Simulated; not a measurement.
Consider the following.

Host crystal: monolayer 1H MoS2, with a band gap (PBE, scalar-relativistic without spin-orbit coupling).

End structure of Co on monolayer 1H MoS2, one in a 3x3 cell, started at the site 'top S':

```
CELL_PARAMETERS angstrom
      9.55396     0.00000     0.00000
     -4.77698     8.27397     0.00000
      0.00000     0.00000    22.50000
ATOMIC_POSITIONS crystal
  Mo 0.10888 0.22178 0.50000
  Mo 0.11136 0.55604 0.50016
  Mo 0.11026 0.88719 0.49975
  Mo 0.44623 0.22178 0.50000
  Mo 0.44444 0.55556 0.50000
  Mo 0.44650 0.89110 0.49992
  Mo 0.77840 0.22346 0.50041
  Mo 0.77802 0.55604 0.50016
  Mo 0.77793 0.89110 0.49992
  S  0.22564 0.11795 0.57252
  S  0.22202 0.44440 0.56925
  S  0.22876 0.77563 0.57271
  S  0.55665 0.11194 0.56978
  S  0.55571 0.44440 0.56925
  S  0.55589 0.77844 0.56927
  S  0.88862 0.11194 0.56978
  S  0.88974 0.44614 0.56975
  S  0.88020 0.77563 0.57271
  S  0.22140 0.10947 0.43146
  S  0.22228 0.44455 0.43048
  S  0.22257 0.77927 0.43098
  S  0.55711 0.11273 0.43041
  S  0.55560 0.44455 0.43048
  S  0.55562 0.77791 0.43033
  S  0.88895 0.11273 0.43041
  S  0.88946 0.44559 0.43068
  S  0.89003 0.77927 0.43098
  Co 0.10823 0.88313 0.61352
```

Set-up: 28 atoms; mesh 2x2x1; 0.01 eV smearing; dipole correction on; 1 atoms held, the rest relaxed; held to the part of the start's symmetry that mesh and held atoms allow; spin-polarised, ending with about 1.0 μB a cell; orders that need a larger cell were not tried, no spin-orbit, no U, no dispersion correction. At the end it is bonded to Mo + 3 S. In PBE it is, or lies within 0.03 eV of, the lowest of the starts that converged.

A negative adsorption energy means that the adsorbate is more stable on the surface than in its reference.

Estimate the adsorption energy against an atom of hcp Co, ferromagnetic that the program with PBE returns for this input.

54.0 kcal/mol

Estimate the change of the step from the bottom to the top vacuum level, against the clean slab that PBE returns for this input.

-0.53 eV
